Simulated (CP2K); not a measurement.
CP2K run on Cs (Im-3m, 1 atom in the cell): self-consistent single point.

Method of the run: PBE, GPW, DZVP-MOLOPT-SR-GTH basis, GTH-PBE potentials (GTH_POTENTIALS) run with CP2K 2026.2.

```yaml
crystal:
  lattice:
    - [5.44955, 0.00000, 0.00000]
    - [-1.81652, 5.13788, 0.00000]
    - [-1.81652, -2.56894, 4.44954]
  atoms:
    - { symbol: Cs, position: [0.00000, 0.00000, 0.00000] }
```

Reference input (self-consistent single point, DFT PBE, GPW, DZVP-MOLOPT-SR-GTH basis, GTH-PBE potentials (GTH_POTENTIALS)): CUTOFF = 500 Ry; REL_CUTOFF = 60 Ry; SMEAR/METHOD = FERMI_DIRAC; ELECTRONIC_TEMPERATURE = 1160.45 K; KPOINTS/SCHEME = MONKHORST-PACK 6 6 6; GAMMA_CENTERED = T; XC_FUNCTIONAL = PBE; Cs/BASIS_SET = DZVP-MOLOPT-SR-GTH-q9; Cs/POTENTIAL = GTH-PBE-q9; METHOD = GPW; EPS_DEFAULT = 1e-10; NGRIDS = 5. This run's input differs from it in these lines:

```diff
@@ -45,2 +45,6 @@
       &END XC_FUNCTIONAL
+      &XC_GRID
+        XC_SMOOTH_RHO NN10
+        XC_DERIV SPLINE2_SMOOTH
+      &END XC_GRID
     &END XC
```

Output, abridged:

```
 SCF WAVEFUNCTION OPTIMIZATION

  Step     Update method      Time    Convergence         Total energy    Change
     1 NoMix/Diag. 0.20E+00      -     0.50264541       -20.1475494483 -2.01E+01
     2 Broy./Diag. 0.20E+00      -     0.00199034       -20.1506761379 -3.13E-03
     3 Broy./Diag. 0.20E+00      -     0.00986119       -20.1336592820  1.70E-02
     4 Broy./Diag. 0.20E+00      -     0.00028402       -20.1281483545  5.51E-03
     5 Broy./Diag. 0.20E+00      -     0.00026877       -20.1304382265 -2.29E-03
     6 Broy./Diag. 0.20E+00      -     0.00000135       -20.1307726320 -3.34E-04
     7 Broy./Diag. 0.20E+00      -     0.00000221       -20.1308236639 -5.10E-05
     8 Broy./Diag. 0.20E+00      -     0.00000010       -20.1308225955  1.07E-06
  *** SCF run converged in     8 steps ***

  Overlap energy of the core charge distribution:               0.00000000000000
  Self energy of the core charge distribution:                -42.31421876608173
  Core Hamiltonian energy:                                      8.16267547791782
  Hartree energy:                                              17.15399950005319
  Exchange-correlation energy:                                 -3.13175027762253
  Electronic entropic energy:                                  -0.00152852969059
  Fermi energy:                                                 0.05533520954690

  Total energy:                                               -20.13082259552262
  Total energy (extrapolated to T->0):                        -20.13005833067732

                     Mulliken Population Analysis

   [... lines left out ...]

 STRESS| Analytical stress tensor [bar]
 STRESS|                        x                   y                   z
 STRESS|      x       -1.81160795596E+03   2.09414844887E+02   3.62718386415E+02
 STRESS|      y        2.09414844887E+02  -1.66352801114E+03   5.12961955297E+02
 STRESS|      z        3.62718386415E+02   5.12961955297E+02  -1.07121339180E+03
 STRESS| 1/3 Trace                                            -1.51544978630E+03
```

The run converged in 8 iterations. Against the reference run the free energy goes up by 158 meV/atom and the pressure goes from -0.02 to -0.15 GPa. Both shifts are numerical effects of the smoothed exchange-correlation grid, not properties of Cs. The smoothing also breaks the cubic symmetry of the stress, which is isotropic in the reference run.

The starting cell comes from a database of computed structures (which also holds hypothetical and non-ambient phases and stackings), without a prior relaxation at this level. Its lattice was rescaled by a random factor within 2.5 % of one. Values carry the incompleteness of an atom-centred basis.
